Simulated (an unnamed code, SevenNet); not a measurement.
For SiS2 (I-42d, No. 122, 6 atoms in the primitive cell, lattice parameters for the conventional body-centred cell; start COD 1528804; the formula has other measured phases), the machine-learned potential SevenNet-l3i5 (trained on PBE and PBE+U data) gives:

| Quantity | Value |
|---|---|
| lattice parameter a | 5.678 Å |
| lattice parameter c | 8.676 Å |

Question: What does r²SCAN+rVV10 in the unnamed code (plane waves, PAW) give for the same quantities?

Answer: 
- lattice constant a: 5.461 Å (shrinks by 3.8 %)
- lattice parameter c: 8.728 Å (increases by 0.6 %)

Changes are worked out from the printed values.

Unless a cell is named, each level is at its own relaxed cell (SevenNet-l3i5 23.31, r²SCAN+rVV10 21.69 Å³/atom).

Caveats: the relaxation could not lower the start's symmetry, so the cell can be a saddle point above a distorted one (SevenNet-l3i5). The unnamed code's density-functional and Hartree–Fock values are scalar-relativistic unless marked +SOC, with PAW data made under PBE.

The unnamed code is a first-principles code.
